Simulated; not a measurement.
Base system: PtS2 in the CdI2 type structure (space group P-3m1, No. 164; a = 3.552 Å, c = 5.127 Å; layered, stacked along the Cartesian z axis).

All numbers come from DFT with r2SCAN+rVV10, PAW potentials and a 500 eV plane-wave cutoff, scalar-relativistic without spin-orbit coupling.

Before the change:

| Property | Value |
|---|---|
| c/a ratio | 1.443 |
| Lattice parameter a | 3.552 Å |

Now apply this change: C takes the place of Pt on all its sites, then cell and atoms are relaxed.

**Question.** Predict the new c/a ratio.

**Answer.** The c/a ratio rises by 0.566 to 2.009.

**Question.** Estimate the effect on the lattice parameter a.

**Answer.** The lattice parameter a shrinks by 0.645 Å, from 3.552 Å to 2.907 Å.

Stability against distortions was not tested. As relaxed here, CS2 is a hypothetical phase, not in the database extracts checked. The final runs are not spin-polarised. The cell of CS2 changed shape markedly on relaxing, but it kept the space group P-3m1 and six S neighbours around each C.
